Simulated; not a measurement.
Take WC (space group P-6m2, No. 187; a = 2.923 Å, c = 2.846 Å; relaxed with 0.1 eV smearing) as the base. Axes: x lies along a and z along c of the hexagonal cell.

(Cell as relaxed with PBE.)

Levels (PAW, earlier PAW set): PBE (420 eV, no spin-orbit coupling); r2SCAN (500 eV, spin-orbit coupling left out).

Each level relaxes its own structure.

```
base                      PBE    r2SCAN
-------------------  --------  --------
volume per atom      10.53 Å³  10.42 Å³
lattice parameter a  292.3 pm  291.3 pm
band gap                 zero      zero
```

One thing is altered: a pure shear with ε_xz = ε_zx = 0.0022; the atoms relax in the strained cell.

```json
[
 {"quantity": "stress (xx, yy, zz, yz, xz, xy; compression positive)", "PBE": "(0.0, 0.0, 0.0, 0.0, -1.3, 0.0) GPa", "r2SCAN": "(withheld)"},
 {"quantity": "energy relative to the base (free energy F)", "PBE": "+0.2 meV/atom", "r2SCAN": "(withheld)"},
 {"quantity": "shortest interatomic distance", "PBE": "220.3 pm", "r2SCAN": "(withheld)"},
 {"quantity": "band gap", "PBE": "zero", "r2SCAN": "(withheld)"}
]
```

Task: Predict the r2SCAN column.

Result: 
- stress (xx, yy, zz, yz, xz, xy; compression positive), r2SCAN: (0.0, 0.0, 0.0, 0.0, -1.4, 0.0) GPa
- energy relative to the base (free energy F), r2SCAN: +0.2 meV/atom
- shortest interatomic distance, r2SCAN: 219.6 pm
- band gap, r2SCAN: zero

PBE's shortest interatomic distance lies 0.76 pm above r2SCAN's (0.3 %); the two agree on the energy relative to the base and band gap. Neither level is exact; r2SCAN is the comparison here, not a measurement.

No phonon test of stability was made. The final runs are not spin-polarised.
